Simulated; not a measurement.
A computed series for KTaO3: response to strain

The reference is KTaO3 in the cubic perovskite structure (space group Pm-3m, No. 221; a = 3.952 Å). Axes: x, y, z lie along the cube axes.

Strains are applied to the cell and any free atomic positions relax.

The values are results of LDA (PAW; 420 eV plane waves; spin-orbit coupling left out), not measurements.

Candidates:
(a) uniaxial strain ε_zz = −3.00 %
(b) uniaxial strain ε_zz = −0.60 %
(c) uniaxial strain ε_zz = −1.20 %
(d) uniaxial strain ε_zz = −1.80 %

Notes on the quantities. energy relative to the base: free energy F.

Order them by energy relative to the base, highest first.

(a) uniaxial strain ε_zz = −3.00 % (+19 meV/atom), (d) uniaxial strain ε_zz = −1.80 % (+6.6 meV/atom), (c) uniaxial strain ε_zz = −1.20 % (+2.9 meV/atom), (b) uniaxial strain ε_zz = −0.60 % (+0.7 meV/atom)

Whether these cells are dynamically stable was not tested.
